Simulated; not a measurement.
# A computed series for FeS2: pressure series

Consider FeS$_{2}$ (space group Pa-3, No. 205; non-magnetic).

```cif
data_Fe4S8
_chemical_formula_sum 'Fe4 S8'
_space_group_name_H-M_alt 'Pa-3'
_space_group_IT_number 205
_space_group_name_Hall '-P 2ac 2ab 3'
_cell_length_a 5.40285
_cell_length_b 5.40285
_cell_length_c 5.40285
_cell_angle_alpha 90.000
_cell_angle_beta 90.000
_cell_angle_gamma 90.000
loop_
_atom_site_label
_atom_site_type_symbol
_atom_site_symmetry_multiplicity
_atom_site_Wyckoff_symbol
_atom_site_fract_x
_atom_site_fract_y
_atom_site_fract_z
_atom_site_occupancy
Fe1 Fe 4 a 0.00000 0.00000 0.00000 1
S1 S 8 c 0.38500 0.38500 0.38500 1
```

Cell and atoms are relaxed at each pressure.

Method: r2SCAN (PAW, scalar-relativistic without spin-orbit coupling).

Notes on the quantities. band gap: an upper bound: an edge found on the path is not a true extremum; the base alone.

```csv
case,volume per atom,band gap
base,13.14 Å³,0.92 eV
pressure 4.5 GPa,12.79 Å³,0.87 eV
pressure 9 GPa,12.49 Å³,0.82 eV
pressure 15 GPa,12.14 Å³,0.77 eV
pressure 22.5 GPa,[?],0.72 eV
pressure 30 GPa,11.45 Å³,0.67 eV
```

Question: Some entries are withheld; estimate them.

Answer: 
- pressure 22.5 GPa, volume per atom: 11.77 Å³

Load acts through the strain it causes; cell and atoms are relaxed under it. Stability against distortions was not tested. Competing high-pressure phases were not computed. Seeded moments were not kept for the base. All final runs are without spin polarisation.
